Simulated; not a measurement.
A run: RuO2 with a change (strain tensor (xx, yy, zz, yz, xz, xy) = (−1.89, +0.27, +0.74, −0.36, +1.04, −0.38) %); Kohn–Sham DFT with the r2SCAN functional, run with PAW and 500 eV plane waves, spin-orbit coupling left out.

Input:

Input:
```yaml
crystal:
  lattice:
    - [4.3952592843, -0.0167997374, 0.0465912716]
    - [-0.0167997374, 4.4920257715, -0.0161277479]
    - [0.0323118409, -0.011184868, 3.1298988999]
  atoms:
    - { symbol: Ru, position: [0.5, 0.5, 0.5] }
    - { symbol: Ru, position: [0, 0, 0] }
    - { symbol: O, position: [0.8053249124, 0.8053249124, 0.5] }
    - { symbol: O, position: [0.3053249124, 0.6946750876, 0] }
    - { symbol: O, position: [0.6946750876, 0.3053249124, 0] }
    - { symbol: O, position: [0.1946750876, 0.1946750876, 0.5] }
basis: { ecutwfc: 500, ecutrho_ratio: 4, xc_grid: 4, fft_grid_basis: typed }
kpoints: { mp_grid: { grid: [11, 11, 15] } }
hamiltonian:
  xc: r2scan
  dispersion: none
  pseudopotentials: { kind: paw }
scf: { occupations: { method: fermi_dirac, width: 0.05 }, convergence: { dr2_threshold: 0.0000000006 } }
relax: { f_tol: 0.005, max_steps: 50 }
output: { forces: true, stress: true }
checkpoint: { write: state.ck, write_every: 1000 }
```

Output (explanatory and most iteration lines left out):

```
Relaxation: its limit of steps is 50 (relax.max_steps)
Pseudopotential: Ru, paw, valence charge 16
Pseudopotential: O, paw, valence charge 6
Crystal: 6 atoms, lattice volume = 61.787 Å³
Basis set: ecut = 500 eV, 1551 PW (Γ), exchange–correlation on 144×144×96 points (64 copies of the dense FFT grid, shifted against one another)
Bands: 34, of which v1, the nominal top of the filled ones, is band 28 counted from 1 (27 counted from 0)
Symmetry: 2 space group operations
Space group: P-1 (ITA 2), of the structure as read, at distance tolerance 4.0e-5 Å
k-points: 908 of 1815
Functional: x = r2scan, c = r2scan; τ floored in thin density (d = 2e-4 eV/Å³)
SCF iter   1: F=—  HF=-14052.332589 eV  |F-HF|=—  |Δ(HF+E_count)|=         —  Δρ=2.01e-2  dr2=1.43e-1  dr2_τ=4.34e-1  ethr=1.77e-3  ⟨swp⟩=5.9  Hψ=119305  notcnv=0  defer=33
SCF iter   2: F=—  HF=-14052.422299 eV  |F-HF|=—  |Δ(HF+E_count)|=   8.97e-2  Δρ=5.07e-3  dr2=6.72e-3  dr2_τ=4.61e-3  ethr=2.55e-4  ⟨swp⟩=2.8  Hψ=68631  notcnv=0  defer=68
SCF 1 converged in 8 iterations: F = -14052.420564 eV  dr2 = 5.06e-11
relax step   1: F+E_penalty+E_count = -14052.42056414 eV  Δ(F+E_penalty+E_count) = +0.000e0 eV  max|allowed force component| = 2.181e-1 eV/Å  Δτ_max = 0.0000 Å  (8 SCF iters, accepted)
Crystal: 6 atoms, lattice volume = 61.787 Å³
SCF iter   1: F=—  HF=-14052.423632 eV  |F-HF|=—  |Δ(HF+E_count)|=         —  Δρ=1.77e-3  dr2=7.98e-4  dr2_τ=2.10e-2  ethr=1.35e-6  ⟨swp⟩=2.0  Hψ=95674  notcnv=0  defer=68
SCF iter   2: F=—  HF=-14052.426099 eV  |F-HF|=—  |Δ(HF+E_count)|=   2.47e-3  Δρ=4.51e-4  dr2=6.69e-5  dr2_τ=2.44e-5  ethr=1.35e-6  ⟨swp⟩=2.0  Hψ=49051  notcnv=0  defer=68
SCF 2 converged in 6 iterations: F = -14052.426092 eV  dr2 = 1.40e-10
relax step   2: F+E_penalty+E_count = -14052.42609179 eV  Δ(F+E_penalty+E_count) = -5.528e-3 eV  max|allowed force component| = 1.118e-1 eV/Å  Δτ_max = 0.0120 Å  (6 SCF iters, accepted)
Crystal: 6 atoms, lattice volume = 61.787 Å³
SCF iter   1: F=—  HF=-14052.423935 eV  |F-HF|=—  |Δ(HF+E_count)|=         —  Δρ=2.14e-3  dr2=7.31e-4  dr2_τ=3.64e-2  ethr=2.50e-5  ⟨swp⟩=2.8  Hψ=72736  notcnv=0  defer=68
SCF iter   2: F=—  HF=-14052.428283 eV  |F-HF|=—  |Δ(HF+E_count)|=   4.35e-3  Δρ=4.51e-4  dr2=4.36e-5  dr2_τ=7.33e-6  ethr=1.31e-6  ⟨swp⟩=2.0  Hψ=56422  notcnv=0  defer=68
SCF 3 converged in 6 iterations: F = -14052.428281 eV  dr2 = 4.58e-10
relax step   3: F+E_penalty+E_count = -14052.42828055 eV  Δ(F+E_penalty+E_count) = -2.189e-3 eV  max|allowed force component| = 8.369e-3 eV/Å  Δτ_max = 0.0150 Å  (6 SCF iters, accepted)
Crystal: 6 atoms, lattice volume = 61.787 Å³
SCF iter   1: F=—  HF=-14052.428277 eV  |F-HF|=—  |Δ(HF+E_count)|=         —  Δρ=1.89e-4  dr2=3.02e-5  dr2_τ=8.03e-5  ethr=2.84e-8  ⟨swp⟩=2.1  Hψ=64323  notcnv=0  defer=68
SCF iter   2: F=—  HF=-14052.428287 eV  |F-HF|=—  |Δ(HF+E_count)|=   9.13e-6  Δρ=8.51e-5  dr2=3.71e-6  dr2_τ=1.75e-6  ethr=2.84e-8  ⟨swp⟩=2.4  Hψ=55817  notcnv=0  defer=68
SCF 4 converged in 5 iterations: F = -14052.428286 eV  dr2 = 6.74e-11
relax step   4: F+E_penalty+E_count = -14052.42828640 eV  Δ(F+E_penalty+E_count) = -5.851e-6 eV  max|allowed force component| = 2.319e-3 eV/Å  Δτ_max = 0.0009 Å  (5 SCF iters, accepted)
Crystal: 6 atoms, lattice volume = 61.787 Å³
SCF iter   1: F=—  HF=-14052.428286 eV  |F-HF|=—  |Δ(HF+E_count)|=         —  Δρ=4.87e-7  dr2=6.74e-11  dr2_τ=1.57e-11  ethr=1.00e-12  ⟨swp⟩=2.3  Hψ=127966  notcnv=0  defer=34
SCF iter   2: F=-14052.428286 eV  HF=-14052.428286 eV  |F-HF|=2.55e-11  |Δ(HF+E_count)|=  1.82e-11  Δρ=2.92e-7  dr2=3.54e-11  dr2_τ=3.43e-12  ethr=1.00e-12  ⟨swp⟩=4.0  Hψ=98760  notcnv=0
SCF 5 converged in 2 iterations: F = -14052.428286 eV  dr2 = 3.54e-11
SCF converged after 2 iterations
Free energy (F): -14052.428286 eV
Internal energy: -14052.404717 eV  (E = F + TS)
E sigma→0 (E₀):  -14052.416502 eV
Entropy (-TS):   -0.023569 eV (-3.928 meV/atom)
Fermi energy:    13.012420 eV
--- Forces (eV/Å), atoms counted from 1 ---
  atom   1  Ru     0.00000000     0.00000000     0.00000000
  atom   2  Ru     0.00000000     0.00000000     0.00000000
  atom   3  O     -0.00222692    -0.00030254     0.00065373
  atom   4  O      0.00232114    -0.00034966     0.00024995
  atom   5  O     -0.00232114     0.00034966    -0.00024995
  atom   6  O      0.00222692     0.00030254    -0.00065373
--- Stress (GPa, compression-positive) ---
        3.813891       1.881409      -2.589053
        1.881407       2.879638       0.905506
       -2.589053       0.905506      -0.984239
  P = ⅓ Tr σ = 1.9031 GPa (19.031 kbar)
--- Relaxed structure (4 steps of the walk, 4 accepted, 0 SCFs on fresh bases) ---
  atoms:
    - { symbol: Ru, position: [0.49999999999999994, 0.5, 0.5] }
    - { symbol: Ru, position: [-6.69770386108968e-20, -6.969430982937835e-22, 2.2643524062998467e-20] }
    - { symbol: O, position: [0.8026793406757965, 0.8100179732991987, 0.5024316241325921] }
    - { symbol: O, position: [0.30226742025677666, 0.690330507064128, 0.004570264175749121] }
    - { symbol: O, position: [0.6977325797432231, 0.3096694929358721, -0.004570264175749115] }
    - { symbol: O, position: [0.19732065932420362, 0.18998202670080142, 0.49756837586740793] }
```

Without a gap, meshes like the base's 11×11×15 leave anisotropic stresses uncertain by several tenths of a GPa, and small strain energies with them. Whether these cells are dynamically stable was not tested. No Hubbard U is applied, and correlation can decide whether such a compound is a metal. All final runs are without spin polarisation. The cell was made from RuO₂ in the rutile structure (space group P4_2/mnm, No. 136) by this change: strain tensor (xx, yy, zz, yz, xz, xy) = (−1.89, +0.27, +0.74, −0.36, +1.04, −0.38) %.
